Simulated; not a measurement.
Reference: GaN (F-43m), PBEsol, rigid bands (plane waves, PAW, scalar-relativistic); axes and stresses refer to this cell.

```
GaN
1.0
    0.00000     2.24907     2.24907
    2.24907     0.00000     2.24907
    2.24907     2.24907     0.00000
Ga N
1 1
Direct
  0.00000   0.00000   0.00000
  0.75000   0.75000   0.75000
```

Seebeck coefficient, n-type 1e19 cm⁻³: -98 μV/K
band gap: 1.70 eV
Seebeck coefficient, p-type 1e19 cm⁻³: 433 μV/K

Problem. Change: spin-orbit coupling switched on. What happens to Seebeck coefficient, n-type 1e19 cm⁻³, band gap, Seebeck coefficient, p-type 1e19 cm⁻³?

Solution. Seebeck coefficient, n-type 1e19 cm⁻³ moves little, to -98 μV/K; band gap moves little, to 1.70 eV; Seebeck coefficient, p-type 1e19 cm⁻³ moves little, to 435 μV/K.

Seebeck coefficients are for the stated density at 300 K, with one relaxation time for all states and whether or not that doping can be reached. Spin-orbit coupling is left out unless a row names it. 

GaN (F-43m) is not the form stable at room temperature and pressure; it is a metastable, high-pressure, high- or low-temperature or hypothetical form.
